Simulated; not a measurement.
Input:

```
VN
1.0
    2.90778     0.00000     0.00000
    0.00000     2.90778     0.00000
    0.00000     0.00000     4.13437
N V
2 2
Direct
  0.00000   0.00000   0.00000
  0.50000   0.50000   0.50000
  0.00000   0.00000   0.50000
  0.50000   0.50000   0.00000
```

Spin-polarised, with starting moments of sign N0 N0 V+ V−.

Level of theory: PBE, scalar-relativistic without spin-orbit coupling. k-mesh 16×16×11 (Γ-centred); smearing 0.05 eV (Fermi–Dirac).

Problem. What band gap does the calculation give?

Solution. Zero.

Problem. What space group (of the atoms, moments ignored) does the calculation give?

Solution. I4/mmm (No. 139).

Problem. What largest site moment does the calculation give?

Solution. 0.3 μB.

Other magnetic orders were not ruled out. Relaxations keep the symmetry of their start, so a distortion to a lower symmetry or another phase is not found.
